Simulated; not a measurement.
## How far PBE and PBEsol part for Al2O3, pressure 22.5 GPa

Start from Al2O3 in the corundum structure (space group R-3c, No. 167; a = 4.8080 Å, c = 13.1216 Å (hexagonal axes)).

(Cell as relaxed with PBE.)

Levels (PAW, earlier PAW set): PBE (420 eV, no spin-orbit coupling); PBEsol (420 eV, no spin-orbit coupling).

Each level relaxes its own structure.

```csv
base,PBE,PBEsol
volume per atom,8.76 Å³,8.56 Å³
lattice parameter a,4.808 Å,4.773 Å
band gap,5.86 eV,6.04 eV
```

Modification: a hydrostatic pressure of 22.5 GPa.

```csv
quantity,PBE,PBEsol
shift of the gap caused by the change,+1.02 eV,+0.97 eV
"valence-band top at Γ (three highest levels, from the VBM)","0.00, -0.09, -0.09 eV","0.00, -0.10, -0.10 eV"
volume per atom,8.06 Å³,7.91 Å³
band gap,6.88 eV,7.01 eV
```

PBE's shift of the gap caused by the change lies 0.05 eV above PBEsol's; PBE's volume per atom lies 0.15 Å³ above PBEsol's (2.0 %); PBE's band gap lies 0.13 eV below PBEsol's. Neither level is exact; PBEsol is the comparison here, not a measurement.

Load acts through the strain it causes; cell and atoms are relaxed under it. No phonon test of stability was made. Competing high-pressure phases were not computed.
